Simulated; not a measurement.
**Effective masses and thermopower of TlBr under load (space group I4/mmm)**

This is the rocksalt-type polymorph, stretched along z by the load, not the CsCl-type phase in which TlBr is stable at ambient conditions.

Data:

```
TlBr
1.0
    0.00000     3.25116     3.53244
    3.25116     0.00000     3.53244
    3.25116     3.25116     0.00000
Tl Br
1 1
Cartesian
  0.00000   0.00000   0.00000
  3.25116   3.25116   3.53244
```

The numbers are results of PBEsol with spin-orbit coupling, rigid bands (plane waves, PAW), not measurements. Condition of this run: uniaxial stress zz = -2 GPa (compression positive) (the target of the relaxation). Geometry: cell and atoms relaxed with PBEsol, then loaded as said.

The band gap comes out as 1.74 eV, the electron conductivity mass (300 K, dilute) comes out as 0.31 (x), 0.31 (y), 0.37 (z) mₑ and the hole conductivity mass (300 K, dilute) comes out as 0.31 (x), 0.31 (y), 0.94 (z) mₑ. The effective density of states N_c (300 K) is 1.8e19 cm⁻³ and the effective density of states N_v (300 K) comes out as 2.9e19 cm⁻³. The density-of-states mass, electrons is 0.80 mₑ and the density-of-states mass, holes is 1.11 mₑ. The Seebeck coefficient, n-type 1e19 cm⁻³, 300 K is -269 μV/K. The best n-type power factor at 300 K for τ = 10 fs (best axis; densities from 1e16 to 1e21 cm⁻³ tried, whether or not they can be reached) is 9.1 μW/(cm·K²) at 1e20 cm⁻³. The Seebeck coefficient, p-type 1e19 cm⁻³, 300 K is 306 μV/K.

Rigid bands; masses and Seebeck coefficients take one relaxation time τ for all states and one kind of carrier; polarons and phonon drag are left out.
